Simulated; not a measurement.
## FeB4, response to strain

Take FeB₄ (space group Pnnm, No. 58; a = 4.465 Å, b = 5.261 Å, c = 2.989 Å; non-magnetic) as the base. Axes: x, y, z lie along a, b, c of the conventional cell.

Strains are applied to the cell and any free atomic positions relax; under biaxial strain the out-of-plane vector relaxes too.

The values are results of DFT with PBEsol, PAW potentials and a 420 eV plane-wave cutoff, no spin-orbit coupling, not measurements.

Candidates:
(a) strain tensor (xx, yy, zz, yz, xz, xy) = (+0.65, −2.08, +0.63, +0.04, −0.09, +0.62) %
(b) uniaxial strain ε_xx = −2.28 %
(c) biaxial strain −2.65 %, plane normal [001]
(d) isotropic strain −5.31 %

Base values:

The pressure is 0.0 GPa.

Notes on the quantities. pressure: mean of the normal stresses.

Order them by pressure, highest first.

(d) isotropic strain −5.31 % (66.9 GPa), (c) biaxial strain −2.65 %, plane normal [001] (12.7 GPa), (b) uniaxial strain ε_xx = −2.28 % (6.1 GPa), (a) strain tensor (xx, yy, zz, yz, xz, xy) = (+0.65, −2.08, +0.63, +0.04, −0.09, +0.62) % (4.8 GPa)

The k-mesh was thinned below the usual density for a cell of low symmetry. Without a gap, meshes like the base's 9×8×14 leave anisotropic stresses uncertain by several tenths of a GPa, and small strain energies with them. No symmetry-breaking start was tried, so stability is untested. Competing phases were not computed, and the real material may leave this structure well within this range. Starting moments died away, wholly or in part, for the base; another magnetic solution may exist. The final runs are not spin-polarised.
